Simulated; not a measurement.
zinc blende HgS, (001) cell, strained to CdS (HgS held in this type, which need not be the stable form; held in plane at the lattice of CdS): strain -1.10 and -1.10 % in plane, +1.59 % along the normal after relaxing.

```
CELL_PARAMETERS angstrom
      4.19022     0.00000     0.00000
      0.00000     4.19022     0.00000
      0.00000     0.00000     6.08732
ATOMIC_POSITIONS crystal
  Hg 0.00000 0.00000 0.00000
  S  0.50000 0.00000 0.25000
  Hg 0.50000 0.50000 0.50000
  S  0.00000 0.50000 0.75000
```

Methods: PBE (plane waves to 420 eV, PAW); PBE with spin-orbit coupling (plane waves to 420 eV, PAW); HSE06 (plane waves to 420 eV, PAW); HSE06 with spin-orbit coupling (plane waves to 420 eV, PAW). Geometries and values that name no level are of the first. Values not marked SOC have no spin–orbit coupling. Its k-point mesh 7×7×5, Fermi–Dirac width 0.01 eV. HSE06 ran on meshes of its own (5×5×3, 4×4×3); its edges and gaps are taken over the mesh and over extra points off it, mostly where PBE has its edges.

All levels ran on one geometry.

```json
[
 {"level": "PBE", "mesh": "7×7×5", "gap (eV)": "under 0.05", "valence edge over the mean potential (eV)": "–", "conduction edge (eV)": "–"},
 {"level": "HSE06", "mesh": "5×5×3", "gap (eV)": "___", "valence edge over the mean potential (eV)": "___", "conduction edge (eV)": "___"},
 {"level": "PBE+SOC", "mesh": "7×7×5", "gap (eV)": "under 0.05", "valence edge over the mean potential (eV)": "–", "conduction edge (eV)": "–"},
 {"level": "HSE06+SOC", "mesh": "4×4×3", "gap (eV)": "___", "valence edge over the mean potential (eV)": "___", "conduction edge (eV)": "___"}
]
```

Task: Some entries are withheld; supply them.

Result: 
- HSE06, gap (eV): 0.30
- HSE06, valence edge over the mean potential (eV): 1.51
- HSE06, conduction edge (eV): 1.81
- HSE06+SOC, gap (eV): 0.28
- HSE06+SOC, valence edge over the mean potential (eV): 1.52
- HSE06+SOC, conduction edge (eV): 1.81
